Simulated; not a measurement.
Consider the formation energy of MoTe (rock salt, Fm-3m) from the elements. Reaction: Te (P3₁21) + Mo (bcc) → MoTe (rock salt). A negative value means that the right-hand side lies lower. The value is per atom of the solid.

MoTe (rock salt, Fm-3m), 2 atoms in the cell; this is a structure built by hand that this text hasn't matched to a measured one; metallic (partly filled levels) with PBE; spin state with PBE: run without spin, k-point mesh 10×10×10 on the run's own vectors.
```
CELL_PARAMETERS angstrom
      0.00000     2.74923     2.74923
      2.74923     0.00000     2.74923
      2.74923     2.74923     0.00000
ATOMIC_POSITIONS crystal
  Mo 0.00000 0.00000 0.00000
  Te 0.50000 0.50000 0.50000
```

Te (P3₁21), 3 atoms in the cell; semiconducting with a small gap with PBE (levels are partly filled only through the smearing), k-point mesh 12×12×6 on the run's own vectors. Conventional cell: a = 4.3164 Å, b = 4.3164 Å, c = 5.9666 Å, α = 90.00°, β = 90.00°, γ = 120.00°.

Mo (bcc, Im-3m), 1 atom in the cell; spin state with PBE: run without spin, k-point mesh 26×26×26 on the run's own vectors. Conventional cell: a = b = c = 3.131 Å, α = β = γ = 90.00°.

Plane-wave PAW calculations with the program, its default PAW set, cutoff 420 eV, 500 eV for r2SCAN. The structures are at rest with PBE+D3(BJ); other levels are single points on them. Neutral cells; Fermi-Dirac smearing of at most 0.10 eV in the solids, energies taken to zero width. The lattices are those relaxed with PBE+D3(BJ), so at other levels the solids can be strained, which adds to the spread. A dispersion term (D3(BJ), or D4 for r2SCAN) was computed beside these levels and is taken off wherever the name lacks it. Static lattices, no vibrational contributions. The runs are scalar-relativistic, without spin-orbit coupling. The d electrons get no Hubbard U.

### Question
Give the value at the level PBE+D3(BJ).

### Answer
0.87 eV/atom, for Te (P3₁21) + Mo (bcc) → MoTe (rock salt).

### Question
What do the other levels give, and how wide is the spread?

### Answer
| Level | value (eV/atom) | less PBE+D3(BJ) |
|---|---|---|
| PBE | 0.90 | 0.03 |
| r2SCAN+D4 | 0.89 | 0.02 |

The levels span 0.03 eV/atom, from PBE+D3(BJ) (0.87) to PBE (0.90).
